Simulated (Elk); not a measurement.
Input and output of a self-consistent single point for BaSn3Pd (I4mm, 5 atoms in the cell) (Elk).

Level of theory: PBEsol, all-electron FP-LAPW, Elk's shipped species files, default APW+lo basis run with Elk.

The change in words: lattice scaled by 0.98. Reference geometry:
```
BaSn3Pd
1.0
   -2.41481     2.41481     5.51283
    2.41481    -2.41481     5.51283
    2.41481     2.41481    -5.51283
Ba Sn Pd
1 3 1
Direct
  0.99999   0.99999   0.00000
  0.24954   0.74954   0.50000
  0.74954   0.24954   0.50000
  0.41256   0.41256   0.00000
  0.65038   0.65038   0.00000
```

Reference input (self-consistent single point, DFT, PBEsol, all-electron FP-LAPW, Elk's shipped species files, default APW+lo basis): xctype = 22; rgkmax = 7; stype = 3; swidth = 0.00367493 Ha; ngridk = 5 5 5; rmtscf = 0.89. This run's input differs from it in these lines:

```diff
@@ -19,5 +19,5 @@
 avec
-   -4.5633314327    4.5633314327   10.4177445408
-    4.5633314327   -4.5633314327   10.4177445408
-    4.5633314327    4.5633314327  -10.4177445408
+   -4.4720652198    4.4720652198   10.2093890075
+    4.4720652198   -4.4720652198   10.2093890075
+    4.4720652198    4.4720652198  -10.2093890075
```

The program printed (abridged):

```
│ Self-consistent loop started │
│ Loop number : 1 │
 total energy                :     -31681.2569572
│ Loop number : 2 │
 total energy                :     -31684.4471353
RMS change in Kohn-Sham potential (target) :   0.4396058004     (  0.1000000000E-05)
Absolute change in total energy (target)   :    3.190178049     (  0.1000000000E-03)
│ Loop number : 3 │
 total energy                :     -31698.3623826
RMS change in Kohn-Sham potential (target) :   0.2838393301     (  0.1000000000E-05)
Absolute change in total energy (target)   :    14.71279189     (  0.1000000000E-03)
│ Loop number : 4 │
   [... lines left out ...]
Absolute change in total energy (target)   :   0.1416111183E-02 (  0.1000000000E-03)
│ Loop number : 15 │
 total energy                :     -31710.1244360
RMS change in Kohn-Sham potential (target) :   0.1623431801E-05 (  0.1000000000E-05)
Absolute change in total energy (target)   :   0.1858453288E-03 (  0.1000000000E-03)
│ Loop number : 16 │
 total energy                :     -31710.1244562
RMS change in Kohn-Sham potential (target) :   0.2539740293E-06 (  0.1000000000E-05)
Absolute change in total energy (target)   :   0.6666766421E-04 (  0.1000000000E-03)
Convergence targets achieved

│ Loop number : 17 │

Energies :
 Fermi                       :     0.323250233066
 total energy                :     -31710.1244592

Density of states at Fermi energy :    55.28836958
 (states/Hartree/unit cell)

Estimated indirect band gap :   0.4050519965E-02
 from k-point      2 to k-point     28
Estimated direct band gap   :   0.2171750505E-01
 at k-point     20

Charges :
 core                        :    154.0000000
 valence                     :    98.00000000
 interstitial                :    12.02750961
 muffin-tins (core leakage)
  species :    1 (Ba)
   atom    1                 :    53.04997032     (  0.4696455402E-04)
  species :    2 (Sn)
   atom    1                 :    47.48837139     (  0.3730024195E-03)
   atom    2                 :    47.48837139     (  0.3730024195E-03)
   atom    3                 :    47.50463158     (  0.3733408801E-03)
  species :    3 (Pd)
   atom    1                 :    44.44114570     (  0.6318387591E-07)
 total in muffin-tins        :    239.9724904
 total calculated charge     :    252.0087223
 total charge                :    252.0000000
 error                       :   0.8722295876E-02

│ Self-consistent loop stopped │
```

The run converged in 17 iterations. The count includes the last loop, which Elk runs after its targets are met. Against the reference run the free energy goes up by 36.6 meV/atom.

The starting cell comes from a database of computed structures (which also holds hypothetical and non-ambient phases and stackings), without a prior relaxation at this level. Its lattice was rescaled by a random factor within 2.5 % of one. For this run, on top of that: lattice scaled by 0.98. Spin polarisation is off. Values depend on the basis (sphere radii, cutoffs, local orbitals), which need not be converged. The log's line on a gap gives a spacing of levels on this mesh, which the program prints for metals too.
